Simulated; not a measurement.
Start of a relaxation of zinc blende GaAs, (110) cell, strained to GaAs -2.0% (held in plane at the lattice of GaAs strained by -2 %) (the substrate's cell is 0.1 % off cubic on its mesh, so the two in-plane strains differ):

```yaml
crystal:
  lattice:
    - [3.98289, 0.00000, 0.00000]
    - [0.00000, 5.62693, 0.00000]
    - [0.00000, 0.00000, 4.12107]
  atoms:
    - { symbol: Ga, position: [0.00000, 0.00000, 0.00000] }
    - { symbol: As, position: [0.50000, 0.25000, 0.00000] }
    - { symbol: Ga, position: [0.50000, 0.50000, 0.50000] }
    - { symbol: As, position: [0.00000, 0.75000, 0.50000] }
```

All values below come from PBE (plane waves to 420 eV, PAW). No spin–orbit coupling. Its k-point mesh 8×6×8, Fermi–Dirac width 0.01 eV.

Held fixed: cell quantities a, b, angles; free forces relaxed under 0.01 eV/Å.

**Question.** What does it relax into, and how much energy is released?

**Answer.** The energy falls by 0.007 eV, and the end has space group Imm2, which the start had and the run cannot lower.

```yaml
crystal:
  lattice:
    - [3.98289, 0.00000, 0.00000]
    - [0.00000, 5.62693, 0.00000]
    - [0.00000, 0.00000, 4.10785]
  atoms:
    - { symbol: Ga, position: [0.00000, 0.99779, 0.00000] }
    - { symbol: As, position: [0.50000, 0.25221, 0.00000] }
    - { symbol: Ga, position: [0.50000, 0.49779, 0.50000] }
    - { symbol: As, position: [0.00000, 0.75221, 0.50000] }
```
